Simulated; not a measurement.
wurtzite ZnO, (10-10) cell, strained to AlN +1.0% (held in plane at the lattice of AlN strained by +1 %): strain -3.60 and -4.26 % in plane, +4.29 % along the normal after relaxing.

```xyz
8
Lattice="3.1615 0.0000 0.0000 0.0000 5.0683 0.0000 0.0000 0.0000 5.9240" Properties=species:S:1:pos:R:3 pbc="T T T"
Zn     0.0000    -0.0415    -0.0273
O      0.0000     1.9472    -0.0470
Zn     1.5808     2.4927     1.0147
O      1.5808     4.4814     1.0343
Zn     1.5808    -0.0415     2.9347
O      1.5808     1.9472     2.9150
Zn     0.0000     2.4927     3.9766
O      0.0000     4.4814     3.9963
```

Levels used, each named beside its values: PBE (plane waves to 420 eV, PAW); PBE with spin-orbit coupling (plane waves to 420 eV, PAW); HSE06 (plane waves to 420 eV, PAW); HSE06 with spin-orbit coupling (plane waves to 420 eV, PAW). Geometries and values that name no level are of the first. Values not marked SOC have no spin–orbit coupling; PBE gaps are too small against experiment. Its k-point mesh 10×6×5, Fermi–Dirac width 0.01 eV. HSE06 ran on meshes of its own (6×4×4, 5×4×3); its edges and gaps are taken over the mesh and over extra points off it, mostly where PBE has its edges.

All levels ran on one geometry.

```
level        mesh  gap (eV)  valence edge over the mean potential (eV)  conduction edge (eV)
---------  ------  --------  -----------------------------------------  --------------------
PBE        10×6×5      0.74                                       3.55                  4.28
HSE06       6×4×4      2.44                                       2.26                  4.70
PBE+SOC    10×6×5      0.73                                       3.55                  4.28
HSE06+SOC   5×4×3      2.44                                       2.27                  4.71
```
